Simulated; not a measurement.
**wurtzite AlN (0 0 1) on wurtzite GaN (0 0 1) (film strained to the substrate, faces as cut)**

A periodic stack without vacuum, wurtzite AlN (0 0 1) on wurtzite GaN (0 0 1) (film strained to the substrate, faces as cut): substrate slab Ga6N6, film Al6N6, surface cells [[0, -1], [1, 0]] and [[0, 1], [-1, 0]], film strained by +2.8 and +2.8 %, faces Ga/N and Al/N as cut (like faces can put a slab off its formula).

The start was prepared with a machine-learned potential, and the result is one local minimum, with the in-plane cell held and forces under 0.04 eV/Å; the film can end far from its bulk form.

Levels used, each named beside its values: PBE (plane waves to 420 eV, PAW); HSE06 (plane waves to 420 eV, PAW). Geometries and values that name no level are of the first. Spin–orbit coupling is left out; PBE gaps are too small against experiment. Its k-point mesh 8×8×1, Fermi–Dirac width 0.05 eV. HSE06 ran on meshes of its own (7×7×4, 6×6×3); its edges and gaps are taken over the mesh and over extra points off it, mostly where PBE has its edges.

* **interface area**: 9.0 Å²
* **period**: 30.62 Å
* **gaps between the outermost planes at the two interfaces**: 0.56 and 0.65 Å
* **Ga–N contacts across the interfaces within 1.22 times the sum of covalent radii**: 3, mean 1.97 Å
* **Al–N contacts across the interfaces within 1.22 times the sum of covalent radii**: 3, mean 1.94 Å
* **two interfaces**: unlike, so that offsets are their mean
* **valence offset, film less substrate (PBE, at the middle of a substrate layer that carries a field)**: -0.31 eV
* **conduction offset (PBE, at the middle of a substrate layer that carries a field)**: +1.46 eV
* **valence offset, film less substrate (HSE06 edges on the PBE line-up, at the middle of a substrate layer that carries a field)**: -0.39 eV
* **conduction offset (HSE06 edges on the PBE line-up, at the middle of a substrate layer that carries a field)**: +1.46 eV
* **spin-polarised check at this geometry**: falls back to no moment
* **slope of the mean potential energy in the substrate**: -3.3 MV/cm × e

```xyz
24
Lattice="3.2185 0.0000 0.0204 1.6092 2.7873 0.0000 1.4149 -0.8165 30.6363" Properties=species:S:1:pos:R:3 pbc="T T T"
Ga     3.1521     1.5097     0.3385
Ga     1.5261     0.5901     2.9481
N      3.1393     1.5167     2.3190
N      1.5135     0.5973     4.9307
Ga     3.1188     1.5289     5.5742
Ga     1.4928     0.6094     8.1867
N      3.1061     1.5360     7.5569
N      1.4802     0.6166    10.1695
Ga     3.0854     1.5481    10.8126
Ga     1.4594     0.6286    13.4281
N      3.0728     1.5553    12.7952
N      1.4467     0.6358    15.4151
Al     3.0527     1.5670    15.9836
Al     4.6458     2.5053    18.4997
N      3.0403     1.5741    17.9074
N      3.0246    -0.2749    20.4062
Al     3.0210     1.5854    20.9694
Al     3.0053    -0.2637    23.4538
N      3.0088     1.5924    22.8763
N      2.9932    -0.2567    25.3606
Al     2.9896     1.6036    25.9248
Al     2.9738    -0.2456    28.4044
N      2.9774     1.6106    27.8319
N      2.9616    -0.2385    30.3173
```
